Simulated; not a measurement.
## BaHfO3/LaScO3 cubic perovskite (001) superlattice Ba4Hf5La4Sc3O24 on BaHfO3, with like interfaces (LaScO3 held in this type, which need not be the stable form; untilted and non-polar, as the cell's symmetry holds it, where a distortion can lie lower)

A (001) superlattice of 4 unit cells of BaHfO3 and 4 of LaScO3 (both in the cubic perovskite type), in-plane lattice that of BaHfO3; the last plane of LaScO3 is replaced by that of BaHfO3, so both interfaces are alike; the cell holds Ba4O24Hf5La4Sc3 (LaScO3 held in this type, which need not be the stable form; untilted and non-polar, as the cell's symmetry holds it, where a distortion can lie lower).

The numbers are results of PBE (plane waves to 420 eV, PAW), not measurements. Spin–orbit coupling is left out. Its k-point mesh 9×9×1, Fermi–Dirac width 0.05 eV.

* **period**: 33.09 Å
* **in-plane lattice vector**: 4.206 Å
* **strain of bulk LaScO3 held on this lattice, in plane and along the normal**: +3.33 %, then -1.44 %
* **PBE gap of the superlattice by band count**: none, so that it is metallic; the swapped plane puts Hf⁴⁺ in place of Sc³⁺, which dopes the cell with a surplus electron, so this says nothing of the gaps of the two bulk oxides
* **band offsets**: not given, since the middle of a layer isn't like its bulk (the averaged potential bends, or planes rumple or pair)

```
CELL_PARAMETERS angstrom
      4.20634     0.00000     0.00000
      0.00000     4.20634     0.00000
      0.00000     0.00000    33.08818
ATOMIC_POSITIONS crystal
  Ba 0.00000 0.00000 0.06489
  O  0.50000 0.50000 0.06531
  Hf 0.50000 0.50000 0.12876
  O  0.50000 0.00000 0.12867
  O  0.00000 0.50000 0.12867
  Ba 0.00000 0.00000 0.19230
  O  0.50000 0.50000 0.19234
  Hf 0.50000 0.50000 0.25588
  O  0.50000 0.00000 0.25588
  O  0.00000 0.50000 0.25588
  Ba 0.00000 0.00000 0.31945
  O  0.50000 0.50000 0.31942
  Hf 0.50000 0.50000 0.38299
  O  0.50000 0.00000 0.38309
  O  0.00000 0.50000 0.38309
  Ba 0.00000 0.00000 0.44686
  O  0.50000 0.50000 0.44644
  Hf 0.50000 0.50000 0.51048
  O  0.50000 0.00000 0.51188
  O  0.00000 0.50000 0.51188
  La 0.00000 0.00000 0.58027
  O  0.50000 0.50000 0.57135
  Sc 0.50000 0.50000 0.63349
  O  0.50000 0.00000 0.62823
  O  0.00000 0.50000 0.62823
  La 0.00000 0.00000 0.70224
  O  0.50000 0.50000 0.69460
  Sc 0.50000 0.50000 0.75588
  O  0.50000 0.00000 0.75588
  O  0.00000 0.50000 0.75588
  La 0.00000 0.00000 0.80951
  O  0.50000 0.50000 0.81715
  Sc 0.50000 0.50000 0.87826
  O  0.50000 0.00000 0.88352
  O  0.00000 0.50000 0.88352
  La 0.00000 0.00000 0.93148
  O  0.50000 0.50000 0.94040
  Hf 0.50000 0.50000 0.00127
  O  0.50000 0.00000 0.99987
  O  0.00000 0.50000 0.99987
```
